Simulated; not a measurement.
The parent structure is GaP in the zinc blende structure (space group F-43m, No. 216; a = 5.4514 Å).

The other end (x = 1) is InP in the zinc blende structure (space group F-43m, No. 216): 25.76 Å³/atom, gap 1.03 eV.

The values are results of r2SCAN (PAW, without spin-orbit coupling), not measurements.

For the base:

```
Quantity                                     Value
-----------------------------  -------------------
Band gap                                   1.85 eV
Shortest interatomic distance           4.461 bohr
Valence-band top at Γ          0.00, 0.00, 0.00 eV
```

Modification: a fraction x = 0.75 of the Ga sites is given to In, ordered in a cell of 8 atoms (starting symmetry Pmm2) and fully relaxed.

Starting cell:

```yaml
crystal:
  lattice:
    - [0.00000, -2.89979, -2.89979]
    - [-5.79957, 0.00000, 0.00000]
    - [0.00000, 5.79957, -5.79957]
  atoms:
    - { symbol: P, position: [0.50000, 0.25000, 0.00000] }
    - { symbol: P, position: [0.00000, 0.75000, 0.75000] }
    - { symbol: P, position: [0.50000, 0.25000, 0.50000] }
    - { symbol: P, position: [0.00000, 0.75000, 0.25000] }
    - { symbol: In, position: [0.00000, 0.00000, 0.00000] }
    - { symbol: In, position: [0.50000, 0.50000, 0.75000] }
    - { symbol: Ga, position: [0.00000, 0.00000, 0.50000] }
    - { symbol: In, position: [0.50000, 0.50000, 0.25000] }
```

Problem. Predict the new band gap, shortest interatomic distance, valence-band top at Γ and gap character.

Solution. The band gap shrinks by 0.67 eV, from 1.85 eV to 1.18 eV; the shortest interatomic distance increases by 0.026 bohr (4.461 bohr → 4.487 bohr); the valence-band top at Γ (three highest levels, from the VBM) becomes 0.00, -0.04, -0.10 eV (base: 0.00, 0.00, 0.00 eV); the gap character (in this cell's own zone, which can be folded) comes out as direct at Γ.

Each cell is one ordered arrangement of few atoms, which overstates ordering effects compared with a random alloy. No phonon test of stability was made. Labels are those of the standard path for the cell's own space group.
